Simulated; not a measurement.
CaF2 (Pnma, No. 62, 12 atoms in the cell; start mp-10464; a measured phase of this formula has another space group), treated with LDA (PAW).

Run with plane-wave cutoff 520 eV, 6×10×6 k mesh (along the axes of the cell as run), Fermi–Dirac smearing 0.01 eV, scalar-relativistic PAW data made under PBE.

Cell (relaxed at this level):

```
CELL_PARAMETERS angstrom
      5.79518     0.00000     0.00000
      0.00000     3.47856     0.00000
      0.00000     0.00000     6.83686
ATOMIC_POSITIONS crystal
  Ca 0.24910 0.25000 0.88721
  Ca 0.75090 0.75000 0.11279
  Ca 0.25090 0.75000 0.38721
  Ca 0.74910 0.25000 0.61279
  F  0.47718 0.25000 0.16575
  F  0.52282 0.75000 0.83425
  F  0.02282 0.75000 0.66575
  F  0.97718 0.25000 0.33425
  F  0.64286 0.75000 0.42692
  F  0.35714 0.25000 0.57308
  F  0.85714 0.25000 0.92692
  F  0.14286 0.75000 0.07308
```

What does this level give for the band gap?


- band gap = 7.99 eV (on the SCF k mesh)

Note: the relaxation could not lower the start's symmetry, so the cell can be a saddle point above a distorted one.

The computed numbers hold no vibrational or temperature effects.

It cost roughly 6 core-minutes of CPU time.

A start named mp-… is a Materials Project structure, which need not be a measured phase.
